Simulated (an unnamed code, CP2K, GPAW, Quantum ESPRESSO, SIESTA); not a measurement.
One structure in several programs: BaS3 (P1, 8 atoms in the cell)

Self-consistent single point, at a second geometry (atoms moved at random). First geometry:

```yaml
crystal:
  lattice:
    - [6.95196, 0.00000, 0.00000]
    - [0.00000, 6.95196, 0.00000]
    - [0.00000, 0.00000, 4.21601]
  atoms:
    - { symbol: Ba, position: [0.50000, 0.50000, 0.00000] }
    - { symbol: Ba, position: [0.00000, 0.00000, 0.00000] }
    - { symbol: S, position: [0.67788, 0.82212, 0.47519] }
    - { symbol: S, position: [0.82212, 0.32212, 0.52481] }
    - { symbol: S, position: [0.32212, 0.17788, 0.47519] }
    - { symbol: S, position: [0.17788, 0.67788, 0.52481] }
    - { symbol: S, position: [0.50000, 0.00000, 0.21151] }
    - { symbol: S, position: [0.00000, 0.50000, 0.78849] }
```

Second geometry:
```yaml
crystal:
  lattice:
    - [6.95196, 0.00000, 0.00000]
    - [0.00000, 6.95196, 0.00000]
    - [0.00000, 0.00000, 4.21601]
  atoms:
    - { symbol: Ba, position: [0.50502, 0.50210, 0.02235] }
    - { symbol: Ba, position: [0.99901, 0.00268, 0.98769] }
    - { symbol: S, position: [0.68463, 0.82675, 0.46865] }
    - { symbol: S, position: [0.82545, 0.31387, 0.52684] }
    - { symbol: S, position: [0.31656, 0.17981, 0.46619] }
    - { symbol: S, position: [0.17863, 0.67567, 0.53802] }
    - { symbol: S, position: [0.49707, 0.99830, 0.20450] }
    - { symbol: S, position: [0.99363, 0.50081, 0.78577] }
```

Shared settings, as the unnamed code writes them: kpoints.mp_grid.grid = 3 3 5; scf.occupations.method = fermi_dirac; scf.occupations.width = 0.05 eV. Potentials and cutoffs stand in the table.

```csv
code,model,ΔF from the first geometry (meV/atom),pressure (GPa),largest force (eV/Å),gap on the mesh (eV),cutoff
CP2K,"PBEsol, GPW, DZVP-MOLOPT-SR-GTH basis, GTH-PBE potentials (GTH_POTENTIALS)",5.9,-0.88,0.704,1.217,grid 500 Ry
GPAW,"PBEsol, GPAW PAW datasets PBEsol (made by gpaw-setup)",5.6,-1.54,0.650,1.239,550 eV
SIESTA,"GGA PBEsol, numerical atomic orbitals DZP, PseudoDojo PBEsol standard norm-conserving potentials (rewritten from UPF to PSML)",6.3,-0.89,1.136,1.792,grid 300 Ry
Quantum ESPRESSO,"PBEsol, PseudoDojo standard norm-conserving (PBESOL) pseudopotentials",5.1,-1.97,0.604,1.266,60 Ry
unnamed code,"PBEsol, PAW files made with PBE",5.1,-1.93,0.618,1.277,default
```

Size of the force on each atom (eV/Å): Sizes of forces hide their directions.

```
code                Ba1    Ba2     S3     S4     S5     S6     S7     S8
----------------  -----  -----  -----  -----  -----  -----  -----  -----
CP2K              0.223  0.157  0.257  0.582  0.112  0.654  0.169  0.704
GPAW              0.201  0.139  0.198  0.498  0.133  0.563  0.142  0.650
SIESTA            0.289  0.210  0.673  1.038  0.473  1.136  0.442  1.044
Quantum ESPRESSO  0.190  0.129  0.172  0.457  0.149  0.517  0.133  0.604
unnamed           0.191  0.129  0.177  0.471  0.137  0.535  0.133  0.618
```

Gaps are read on the mesh.

The spread over the programs that give each value: ΔF from the first geometry within 1.2 meV/atom; pressure within 1.09 GPa; largest force within 0.532 eV/Å; gap on the mesh within 0.575 eV.

CP2K and SIESTA use small atom-centred bases, whose incompleteness enters pressures, forces and empty levels differently from a plane-wave cutoff. The unnamed code's pressure is given at a fixed set of plane waves, as the other plane-wave codes print theirs. In the pressure, CP2K (by 1.05) and SIESTA (by 1.04) lie more than 1 GPa from the median of the plane-wave programs. In the gap, SIESTA (by 0.526) lies more than 0.12 eV from the median of the plane-wave programs. In the force vectors, CP2K (by 0.120) and SIESTA (by 0.608) lie more than 0.08 eV/Å from the median of the plane-wave programs.

The starting cell comes from a database of computed structures (which also holds hypothetical and non-ambient phases and stackings), without a prior relaxation at this level. For this run, on top of that: atoms moved at random.

Keys are those of the unnamed code.
